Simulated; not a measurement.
# NbH2, response to strain and stress

Start from NbH₂ in the CdI2 type structure (space group P-3m1, No. 164; a = 3.006 Å, c = 3.299 Å; relaxed with 0.1 eV smearing). Axes: x lies along a and z along c of the hexagonal cell.

Atoms relax in every strained cell; under biaxial strain the out-of-plane vector relaxes, under stress the whole cell.

All numbers come from PBE-D3(BJ), scalar-relativistic without spin-orbit coupling.

```csv
change,pressure,space group,shortest interatomic distance
base,0.0 GPa,P-3m1 (No. 164),3.662 bohr
"biaxial strain −4.91 %, plane normal [001]",10.9 GPa,P-3m1 (No. 164),3.661 bohr
"biaxial strain −2.77 %, plane normal [001]",5.7 GPa,P-3m1 (No. 164),3.660 bohr
"biaxial strain −1.08 %, plane normal [001]",2.0 GPa,P-3m1 (No. 164),3.661 bohr
"biaxial strain −0.92 %, plane normal [001]",1.7 GPa,P-3m1 (No. 164),3.661 bohr
"biaxial strain −0.58 %, plane normal [001]",1.1 GPa,P-3m1 (No. 164),3.662 bohr
"biaxial strain +0.61 %, plane normal [001]",-1.0 GPa,P-3m1 (No. 164),3.663 bohr
isotropic strain +1.07 %,-3.3 GPa,P-3m1 (No. 164),3.674 bohr
uniaxial strain ε_xx = −1.23 %,1.6 GPa,C2/m (No. 12),3.657 bohr
0.5 GPa uniaxial tension along z,–,P-3m1 (No. 164),3.664 bohr
```

Relaxations keep the symmetry that start and load share; stability was not tested. The cell may lie outside the range where this phase exists. The base is a generated model structure; NbH2 need not exist in this form.
